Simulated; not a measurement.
A thermal frame of AlN (zinc blende; a metastable form), cell Al32N32, with the crystal as the starting point, held near 4 GPa [in the run: it stayed crystalline]. Level of theory: r2SCAN (plane waves, PAW).

| Property | Value |
|---|---|
| plane-wave cutoff | 500 eV |
| k-points | Γ only |
| spin | not polarised; no spin-orbit coupling |

A check of the k-sampling: on the last frame of the same run a denser mesh moved the r2SCAN forces by 0.010 eV/Å rms, the static pressure by 0.12 GPa and the free energy by -13 meV/atom.

```xyz
64
Lattice="8.7034 0.0000 0.0000 0.0000 8.7034 0.0000 0.0000 0.0000 8.7034" Properties=species:S:1:pos:R:3:forces:R:3 pbc="T T T"
N     1.1581    1.1678    3.2942   1.318  -1.615   0.190
N     1.1376    3.3495    1.1836   0.181  -1.635  -0.366
N     3.3913    1.0334    1.1534  -0.888   0.521  -1.041
N     3.3106    3.2614    3.2858   0.964  -0.303   0.861
Al    0.0324   -0.0305    0.1327   0.800   0.031  -0.383
Al    0.0829    2.2118    2.2871  -0.461  -0.022  -0.944
Al    2.2864   -0.0404    2.2041  -0.736   0.367   0.180
Al    2.2667    2.2245    0.0807  -0.403  -0.931   0.408
N     1.1246    1.0832    7.7640   1.022  -0.380  -0.558
N     1.1680    3.2235    5.4861   0.237   0.459  -0.073
N     3.4120    1.0062    5.5549  -0.821   1.162   0.416
N     3.2951    3.3407    7.7122   0.239  -1.224  -1.169
Al    0.1211   -0.0149    4.3216  -1.087   1.118   0.372
Al    0.1570    2.1443    6.6032  -1.483  -0.230  -0.114
Al    2.2088   -0.0616    6.6073   0.321   0.894   0.140
Al    2.3450    2.1315    4.4595  -0.694   0.093  -0.560
N     1.1536    5.4381    3.2797  -0.557  -0.382   0.908
N     1.1415    7.4994    1.1681   0.520   1.695  -0.256
N     3.3239    5.4073    1.1506   0.593   0.254   0.209
N     3.3449    7.6554    3.3532  -0.092  -1.859  -0.768
Al    0.0722    4.3182    0.0477  -0.455   0.620  -0.117
Al    0.0398    6.5274    2.2117  -0.830  -0.873   0.520
Al    2.2548    4.3402    2.2372  -0.225   0.543   0.180
Al    2.2612    6.4434    0.0525  -0.623   0.842   0.805
N     1.1867    5.4281    7.6739  -1.566   0.409  -0.323
N     1.1680    7.6055    5.3679  -0.286   0.229   2.080
N     3.3566    5.4415    5.5416  -0.623  -0.204  -0.625
N     3.2628    7.6350    7.7793   0.577  -1.276  -1.894
Al    0.0423    4.3374    4.4111   0.534  -0.175  -0.318
Al    0.0715    6.5463    6.5263   0.512   0.333   1.194
Al    2.1371    4.3668    6.5868   2.143  -0.463  -0.616
Al    2.2195    6.4963    4.4035   1.312  -0.276  -0.614
N     5.4415    1.0549    3.3534   0.180   0.252  -0.524
N     5.4981    3.2802    1.1115  -0.376  -0.992   0.285
N     7.6631    1.0874    1.1732   0.025  -0.047   0.721
N     7.6082    3.2147    3.3619   1.397   0.736  -0.563
Al    4.4484   -0.0470   -0.0090  -0.916   0.660   0.996
Al    4.3929    2.1467    2.1808   0.440   0.558   0.997
Al    6.5052    0.0322    2.2230   0.565  -0.919   0.069
Al    6.5796    2.1356    0.1055   0.260   0.356  -0.926
N     5.4945    1.0439    7.6701   0.900   0.908   0.056
N     5.5488    3.2609    5.4878  -0.234  -0.050  -0.367
N     7.7473    1.1388    5.4333  -0.371  -1.313   0.910
N     7.7050    3.1900    7.7051   0.081   0.248  -0.638
Al    4.4199   -0.0891    4.4490   0.595   0.717   0.538
Al    4.5278    2.2541    6.6343  -1.932  -1.133  -0.215
Al    6.6105    0.0038    6.5814   1.082   0.100  -0.180
Al    6.5784    2.1193    4.3761  -0.181  -0.176   0.848
N     5.5458    5.3950    3.2892  -0.194   0.357   0.325
N     5.4526    7.5648    1.0658   1.152   0.401   1.061
N     7.6339    5.3879    1.0919   1.058  -0.058   1.392
N     7.6142    7.6438    3.3464   0.502  -0.462  -1.091
Al    4.3883    4.3669    0.0267   1.170   0.272   0.622
Al    4.4505    6.4960    2.2137  -0.681   0.089   0.293
Al    6.6241    4.2474    2.2236  -0.685   1.442  -0.454
Al    6.5997    6.4728    0.0791   0.184   0.534  -1.140
N     5.5752    5.3928    7.6646  -0.684  -0.178  -0.147
N     5.5489    7.5561    5.5787  -0.530   0.262  -0.814
N     7.7253    5.4528    5.5348  -0.458  -0.792  -1.213
N     7.7459    7.6198    7.6825  -0.883  -0.219  -0.164
Al    4.4424    4.3477    4.3917  -0.425   0.001   0.246
Al    4.4423    6.4972    6.6636  -0.264   0.055  -0.360
Al    6.6799    4.2739    6.5378  -0.396   0.821   1.272
Al    6.5852    6.5108    4.4032   0.171  -0.152   0.442
```

Problem. At which temperature was this frame sampled?
A) 280 K
B) 160 K
C) 810 K
D) 480 K

Solution. A, 280 K. The rms force component is 0.76 eV/Å.
